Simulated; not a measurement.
Data:

A slab with vacuum along the third vector:

```yaml
crystal:
  lattice:
    - [6.91453, 0.00000, 0.00000]
    - [2.26535, 6.53291, 0.00000]
    - [0.00000, 0.00000, 28.50000]
  atoms:
    - { symbol: Se, position: [0.12296, 0.12249, 0.28857] }
    - { symbol: Cu, position: [0.47710, 0.95708, 0.30889] }
    - { symbol: Ga, position: [0.94790, 0.47876, 0.30957] }
    - { symbol: Se, position: [0.62187, 0.62964, 0.27717] }
    - { symbol: Se, position: [0.62762, 0.13949, 0.36004] }
    - { symbol: Cu, position: [0.53471, 0.51791, 0.35165] }
    - { symbol: Ga, position: [0.00564, 0.99699, 0.35945] }
    - { symbol: Se, position: [0.14922, 0.62043, 0.36019] }
    - { symbol: Se, position: [0.63245, 0.62975, 0.42814] }
    - { symbol: Cu, position: [0.00599, 0.50114, 0.42794] }
    - { symbol: Ga, position: [0.50273, 0.00891, 0.43054] }
    - { symbol: Se, position: [0.12464, 0.12938, 0.43088] }
    - { symbol: Se, position: [0.12749, 0.63022, 0.49801] }
    - { symbol: Cu, position: [0.00153, 0.00153, 0.50000] }
    - { symbol: Ga, position: [0.50596, 0.50596, 0.50000] }
    - { symbol: Se, position: [0.63022, 0.12749, 0.50199] }
    - { symbol: Se, position: [0.12938, 0.12464, 0.56912] }
    - { symbol: Cu, position: [0.50114, 0.00599, 0.57206] }
    - { symbol: Ga, position: [0.00891, 0.50273, 0.56946] }
    - { symbol: Se, position: [0.62975, 0.63245, 0.57186] }
    - { symbol: Se, position: [0.62043, 0.14922, 0.63981] }
    - { symbol: Cu, position: [0.51791, 0.53471, 0.64835] }
    - { symbol: Ga, position: [0.99699, 0.00564, 0.64055] }
    - { symbol: Se, position: [0.13949, 0.62762, 0.63996] }
    - { symbol: Se, position: [0.62964, 0.62187, 0.72283] }
    - { symbol: Cu, position: [0.95708, 0.47710, 0.69111] }
    - { symbol: Ga, position: [0.47876, 0.94790, 0.69043] }
    - { symbol: Se, position: [0.12249, 0.12296, 0.71143] }
```

Slab: 28 atoms, Cu7Ga7Se14; k 4x4x1, smearing 0.025 eV, dipole-corrected; single point; on the structure that PBE left under its start's symmetry; no spin, no spin-orbit, no U.

Q: What surface energy (mean of both faces) does r2SCAN, at the PBE geometry give?

A: 0.42 J/m²

Q: Predict the highest filled level below the top vacuum level from r2SCAN, at the PBE geometry.

A: 5.25 eV

Q: Estimate the gap of the slab on its k-mesh that r2SCAN, at the PBE geometry returns for this input.

A: 0.99 eV
